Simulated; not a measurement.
C$_{3}$N$_{4}$ (R3m): band-edge transport data

Data:

```
CELL_PARAMETERS angstrom
      2.37613     1.37186     3.11969
     -2.37613     1.37186     3.11969
      0.00000    -2.74372     3.11969
ATOMIC_POSITIONS crystal
  C  0.49058 0.49058 0.01835
  C  0.01835 0.49058 0.49058
  C  0.49058 0.01835 0.49058
  N  0.66065 0.16965 0.16965
  N  0.16965 0.66065 0.16965
  N  0.16965 0.16965 0.66065
  N  0.66556 0.66556 0.66556
```

The numbers are results of PBEsol+D3BJ, rigid bands (plane waves, PAW, scalar-relativistic), not measurements. Cell: cell and atoms relaxed with PBEsol+d3bj.

| Quantity | Value |
|---|---|
| band gap | 1.14 eV |
| electron conductivity mass (300 K, dilute) | 0.68 (x), 0.68 (y), 1.68 (z) mₑ |
| effective density of states N_c (300 K) | 5.2e19 cm⁻³ |
| density-of-states mass, electrons | 1.62 mₑ |
| Seebeck coefficient, n-type 1e19 cm⁻³, 300 K | -356 μV/K |
| best n-type power factor at 300 K for τ = 10 fs (best axis; densities from 1e16 to 1e21 cm⁻³ tried, whether or not they can be reached) | 12.4 μW/(cm·K²) at 3e20 cm⁻³ |

Rigid bands; masses and Seebeck coefficients take one relaxation time τ for all states and one kind of carrier; polarons and phonon drag are left out. Spin-orbit coupling is left out. Geometry: cell and atoms relaxed with PBEsol+D3(BJ).

Computed structure with no diffraction record at hand here (it may be known, metastable or hypothetical): C3N4 (R3m). PBEsol with a dispersion correction tends to overbind, so the cell can be several per cent short, in bad cases over ten, which usually narrows a gap: C3N4 (R3m).
